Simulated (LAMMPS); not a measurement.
MD of Mo (bcc) at zero pressure, 250 atoms, as a crystal; each row is its own run.

All values are model results, not measurements: MD with a machine-learned potential, pair style snap, file Mo_Zuo_JPCA2020.quadratic.snap, run in LAMMPS.

```
T (K)  volume (Å³/atom)
-----  ----------------
200              15.987
300              16.017
1300             16.402
2170             16.895
2610             17.232
```

Question: Fit a straight line, y = a + b x, to these rows (x is the first column, y the second) and predict the run at x = 1740.

Answer: Least squares gives a = 15.846 and b = 0.0005018. At x = 1740 the fit predicts 16.719 Å³/atom. The run itself gave 16.630 ± 0.004 Å³/atom, so the fit is 0.54 % high.

Caution (rows 1740; 2170; 2610): a run this short can hold a crystal over, or a liquid under, the potential's own melting point, which these runs don't give.
